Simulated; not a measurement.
**ZnCu2SnS4: pressure series**

The reference is ZnCu2SnS4 (space group I-4, No. 82).

```cif
data_Cu4S8Sn2Zn2
_chemical_formula_sum 'Cu4 Zn2 Sn2 S8'
_space_group_name_H-M_alt 'I-4'
_space_group_IT_number 82
_space_group_name_Hall 'I -4'
_cell_length_a 5.46847
_cell_length_b 5.46847
_cell_length_c 10.93514
_cell_angle_alpha 90.000
_cell_angle_beta 90.000
_cell_angle_gamma 90.000
loop_
_atom_site_label
_atom_site_type_symbol
_atom_site_symmetry_multiplicity
_atom_site_Wyckoff_symbol
_atom_site_fract_x
_atom_site_fract_y
_atom_site_fract_z
_atom_site_occupancy
Cu1 Cu 2 a 0.00000 0.00000 0.00000 1
Cu2 Cu 2 c 0.00000 0.50000 0.25000 1
Zn1 Zn 2 d 0.50000 0.00000 0.25000 1
Sn1 Sn 2 b 0.00000 0.00000 0.50000 1
S1 S 8 g 0.25837 0.26632 0.37059 1
```
(The calculation used a cell of 8 atoms; values per cell refer to that cell.)

Cell and atoms are relaxed at each pressure.

Method: PBE, no SOC, earlier PAW set.

Notes on the quantities. enthalpy: H = E + PV relative to the base's energy.

```csv
variant,lattice parameter a,enthalpy
base,5.468 Å,–
pressure −2 GPa,…,-0.26 eV/atom
pressure −1 GPa,5.495 Å,-0.13 eV/atom
pressure 3 GPa,5.395 Å,+0.37 eV/atom
pressure 5 GPa,5.353 Å,+0.62 eV/atom
pressure 7.5 GPa,5.307 Å,+0.91 eV/atom
pressure 10 GPa,5.266 Å,+1.20 eV/atom
```

Task: Complete the table.

Result: 
- pressure −2 GPa, lattice parameter a: 5.526 Å

Load acts through the strain it causes; cell and atoms are relaxed under it. No phonon test of stability was made. Competing high-pressure phases were not computed. The final runs are not spin-polarised.
